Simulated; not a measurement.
GeS, carrier doping

The reference is GeS (space group Pnma, No. 62; a = 10.097 Å, b = 3.644 Å, c = 4.019 Å; layered, stacked along the Cartesian x axis).

Carriers are added at fixed cell with a uniform background, and the atoms are relaxed at each density, so the bands change along the series; the Fermi–Dirac width is that of 300 K.

Method: PBEsol-D3(BJ), scalar-relativistic without spin-orbit coupling.

Notes on the quantities. Fermi level from band edge: Fermi level relative to the doped band's edge (positive inside the band; to 0.05 eV).

```csv
electron density (10^21 cm⁻³),Fermi level from band edge (eV)
2,0.60
5,0.80
7,?
10,0.95
```

**Question.** Fit E_F = C n^s, fitted as a line in log–log form (a parabolic band gives s = 2/3) to the rows shown and predict the withheld row.

**Answer.** Least squares on the printed values gives C = 0.50 eV, s = 0.29 (largest residual 0.01 eV); this predicts 0.87 eV, and the run gives 0.90 eV, in agreement.

Carriers are added with a uniform compensating background; total energy and stress of such cells depend on the potential's zero and are not compared; many-body gap narrowing is missing at this level. Stability against distortions was not tested. The D3 term's C6 switches between coordination references near this geometry, which can add small steps to energies.
